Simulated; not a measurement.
Structures of equal composition on the (111) surface of germanium, where C takes the place of Ge (in the 1x1 cell, of a whole atomic layer): C on one of 1 surface atoms, no caps; C on one of 1 atoms under the surface, no caps. The slabs share one bottom face, and each structure is named by its start. These are constructed structures in small cells; real faces may alloy, dewet or reconstruct in larger ones, and not all known structures of the face are among them. Slabs of eight atomic layers, not counting H, Fermi-Dirac smearing of 0.025 eV. Bottom of the slabs: built like the top, H on every dangling bond, free. Relaxed from the named starts with such symmetry as they have, on meshes of like density; energies extrapolated to zero smearing; spin only where a row says so; no spin-orbit coupling, no U. Brackets mark spin-polarised runs, whose order is one that fits the cell.

Computed with PBE (plane waves to 420 eV, PAW).

Task: Order them by energy per 1x1 cell (lowest first) at the level PBE.

Result: C on one of 1 atoms under the surface, no caps (0.000 eV [spin, 0.6 μB a cell], no gap on the mesh), C on one of 1 surface atoms, no caps (0.538 eV [spin, 0.9 μB a cell], no gap on the mesh)
